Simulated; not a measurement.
Consider CdO in the rock salt structure (space group Fm-3m, No. 225; a = 4.7683 Å). Axes: x, y, z lie along the cube axes.

Calculations: Kohn–Sham DFT with the PBE functional, run with PAW and 420 eV plane waves, no spin-orbit coupling, earlier PAW set.

For the base:

| Item | Result |
|---|---|
| Shortest interatomic distance | 2.384 Å |
| Pressure | 0.0 GPa |
| Band gap | zero |

The change: strain tensor (xx, yy, zz, yz, xz, xy) = (−0.92, +0.66, +2.14, −0.28, −0.43, +1.28) %, atoms relaxed at fixed cell.

Question: What happens to the energy relative to the base?

Answer: The energy increases by 4.7 meV/atom.

Question: Estimate the effect on the shortest interatomic distance.

Answer: The shortest interatomic distance falls by 0.022 Å to 2.362 Å.

Question: What happens to the pressure?

Answer: The pressure (mean of the normal stresses, compression positive) goes from zero to -2.1 GPa.

Question: What does the calculation give for the band gap after the change?

Answer: The band gap stays zero.

A case with no gap was solved on a k-mesh chosen for an insulator, which is coarse for it. Without a gap, meshes like the base's 12×12×12 leave anisotropic stresses uncertain by several tenths of a GPa, and small strain energies with them. Whether these cells are dynamically stable was not tested. The final runs are not spin-polarised. A zero or small gap of CdO can be the functional's error rather than a property of the material.
